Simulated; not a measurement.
# Step by step: formation energy of RbZnH3 (P4/mbm) from the elements

Consider the formation energy of RbZnH3 (P4/mbm) from the elements. Reaction: Zn (hcp) + Rb (bcc) + 3/2 H2 (gas) → RbZnH3 (P4/mbm). A negative value means that the right-hand side lies lower. The value is per atom of the solid.

RbZnH3 (P4/mbm), 20 atoms in the computed cell, which is the conventional cell below doubled along c; this is a structure built by hand that this text hasn't matched to a measured one. Conventional cell: a = 5.835 Å, b = 5.835 Å, c = 4.055 Å, α = 90.00°, β = 90.00°, γ = 90.00°.

The program with PAW potentials; structures come from PBE relaxations, nuclei static, no net charge. The program runs with its default PAW set. Other levels take these structures. The lattices are those relaxed with PBE, so at other levels the solids can be strained, which adds to the spread. Larger cells are relaxed on a coarser mesh till forces fall under 0.03 eV/Å, which some starts already meet. A D4 dispersion term was computed beside r2SCAN and is taken off here; PBEsol was run without one.

Total energies of the cells in eV, at zero smearing width. They compare only within one column; the weights balance every element.

| cell | atoms | weight | r2SCAN | PBEsol |
|---|---|---|---|---|
| RbZnH3 (P4/mbm) | 20 | +1 | -26607.97404 | -26180.21466 |
| Zn (hcp) | 2 | −2 | -6651.32185 | -6561.77650 |
| Rb (bcc) | 1 | −4 | -3277.99591 | -3216.99027 |
| H2 (gas) | 2 | −6 | -31.88989 | -31.21752 |

r2SCAN: (-26607.97404) − 2 × (-6651.32185) − 4 × (-3277.99591) − 6 × (-31.88989) = -2.007 eV; dividing by 20 atoms gives -0.10 eV/atom.

PBEsol: (-26180.21466) − 2 × (-6561.77650) − 4 × (-3216.99027) − 6 × (-31.21752) = -1.395 eV; dividing by 20 atoms gives -0.07 eV/atom.

What follows from the r2SCAN value: A formula unit of RbZnH3 has 5 atoms, so it forms with -0.1004 × 5 = -0.502 eV, or -48.4 kJ/mol at 96.485 kJ/mol per eV.
